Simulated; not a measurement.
Base system: Au in the fcc (Cu type) structure (space group Fm-3m, No. 225; a = 4.125 Å; relaxed with 0.1 eV smearing). Axes: x, y, z lie along the cube axes.

All numbers come from DFT with r2SCAN, PAW potentials and a 500 eV plane-wave cutoff, scalar-relativistic without spin-orbit coupling.

A first run, uniaxial strain ε_zz = −1.00 %, gives compressive stresses of 1.693 GPa along z and 1.540 GPa along x and y, which are in the ratio of the secant C11 to C12. A second run applies biaxial strain −0.93 %, plane normal [001], relaxed out of plane.

Q: What does linear elasticity predict for −ε⊥/ε∥ in the second run, and what does the run give?

A: Linear elasticity: 2 C12/C11 = 2 × 1.540/1.693. The run gives 1.81, in close agreement.

Whether these cells are dynamically stable was not tested.
